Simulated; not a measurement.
# Amorphous C$_{120}$B$_{12}$

Preparation: random packing, a CHGNet melt and quench, and a DFT relaxation. The hot cell started wider than the set density and was brought back towards it in steps. It is the lowest in DFT energy of 4 quenches. It is a model cell: composition and starting density were chosen by hand, and all elements were melted together. The geometry includes D3(BJ) dispersion. It was annealed in between by ab initio MD, 121 steps of 1.0 fs from 2365 K.

Calculation: PBE-D3(BJ), scalar-relativistic without spin-orbit coupling (plane waves to 420 eV, PAW). Geometry, pressure, stress and energy are those of the PBE run. Its sampling: a 2×2×2 Γ-centred mesh; Fermi-Dirac width 0.05 eV; no spin polarisation. The levels at the Fermi energy are partly filled. A closed spacing in one fast-quenched cell at PBE doesn't show the material to be a metal.

- Number of atoms in the cell: 132
- Density (volume relaxed, with D3(BJ)): 2.41 g/cm³
- Volume per atom: 8.20 Å³
- Pressure on a 2×2×2 Γ-centred mesh: 0.00 GPa
- Largest force and stress component on that mesh (the relaxation ran on one k-point at (1/4, 1/4, 1/4)): 0.19 eV/Å and 0.1 GPa
- Gap on a 2×2×2 Γ-centred mesh (PBE): within the smearing (under twice its width)

Cut-offs for bonds: C-C 1.83 Å, C-B 1.92 Å, B-B 2.02 Å.

- Mean coordination of C: 3.27 (89 with 3, 30 with 4, 1 with 5)
- Mean coordination of B: 3.50 (6 with 3, 6 with 4)
- Mean C-C bond: 1.476 Å (spread 0.077 Å, 175 counted)
- Mean C-B bond: 1.618 Å (spread 0.085 Å, 42 counted)

Its density started from a set value of 2.48 g/cm³. Cooling (nominally 790 K/ps over its main leg) ran many orders faster than in experiment, which tends to leave more defects and strain. Values belong to this one cell and scatter from quench to quench. Volume and shape were free in the relaxation. On a 2×2×2 Γ-centred mesh force components of up to 0.19 eV/Å stay, since the relaxation ran on one k-point at (1/4, 1/4, 1/4).
